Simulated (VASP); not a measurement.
AlN: energy against the displacement of an atom

AlN (zinc blende, F-43m, 10.486 Å³/atom and stress up to 0.13 GPa in the relaxed cell, cube axes along x, y and z) under a displacement u of the N atom at (1.094, 1.094, 1.094) Å, one of 2 in the cell, and of all its periodic images, along (0, 0, 1). PBEsol in VASP (plane waves, PAW), 600 eV, 12×12×12 Γ-centred mesh, Gaussian smearing 0.05 eV; the cell and the other atoms are held.

Here q stands for square of the displacement and y for E less E0.

| square of the displacement (Å²) | E less E0 (meV/cell) |
|---|---|
| 0.0000 | 0.0 |
| 0.0004 | 2.9 |
| 0.0016 | 11.5 |
| 0.0049 | 35.2 |
| 0.0324 | ? |

Problem. Using a straight line, estimate the missing y at q = 0.0324 from the other rows, showing the fit.

Solution. Means: q 0.0017250, y 12.40. About the means, the sum of products is 0.10648 and the sum of squares of q is 1.4827e-5; the slope is their ratio. Least squares gives y = 0.01 + 7181·q. Residuals (row less fit): -0.01, 0.02, 0.00, 0.00; standard error 0.01 (degrees of freedom: 2). By symmetry the energy is the same for u and −u. Twice the slope is the force constant of this zone-centre displacement, 14.36 ± 0.01 eV/Å² (standard error of the fit only; anharmonicity in the fitted rows puts this slightly below the harmonic value). At the withheld row, y = 0.01 + 7181 × 0.0324 = 232.67 meV/cell. The calculation gives 229.6 meV/cell, 3.07 meV/cell below the prediction (1.3 % of the range of y in the table). The row lies outside the fitted rows, so this is an extrapolation. The scatter of the fitted rows lies at the last printed digit.

A polynomial of degree 2 through the 6 other runs of the series gives 229.6 there, so most of the miss is curvature that the fit leaves out. AlN is here a metastable form; wurtzite is the usual one. Rows are the converged runs of the series near zero and its far end, less any whose ions stayed unrelaxed beside relaxed ones; series whose fitted rows scatter by over a few per cent of the range, as at a crossing or softening among them, aren't shown in this form. Most that stay on the fit to the last digits aren't either.
